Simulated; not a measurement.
S on the 1x1 (111) surface of fcc Ni, ferromagnetic, one in a 1x1 cell, started at the site 'hollow Ni-Ni-Ni over Ni at depth 4.0 Å'

Calculation: PBE (plane waves to 420 eV, PAW).

Slab: 5 atoms, 6.0 Å thick at the start under the adsorbate (thin: gaps and levels are the slab's own); k 14x14x1, smearing 0.1 eV, dipole-corrected; 2 atoms held, the rest relaxed; start symmetry kept, larger cells not searched; spin-polarised, no spin-orbit, no U, no dispersion correction. At the end it is bonded to 3 Ni. In PBE it is, or lies within 0.03 eV of, the lowest of the starts that converged.

The adsorption energy against ⅛ S8(g) comes out as 0.20 eV, the work function of the top face is 4.10 eV and the change of the work function is -0.97 eV. The change of the step from the bottom to the top vacuum level, against the clean slab is -0.96 eV. The energy released by relaxation comes out as 0.029 eV. The height of the binding atom over the mean of the host atoms within 0.3 Å of the top one is 1.777 Å and the magnetic moment of the cell comes out as 2.09 μB. The nearest host atoms of the binding atom are three Ni at 2.29 Å and the largest move of a host atom is 0.08 Å. The cost is roughly 2.7 core-minutes.

A negative adsorption energy means that the adsorbate is more stable on the surface than in its reference.
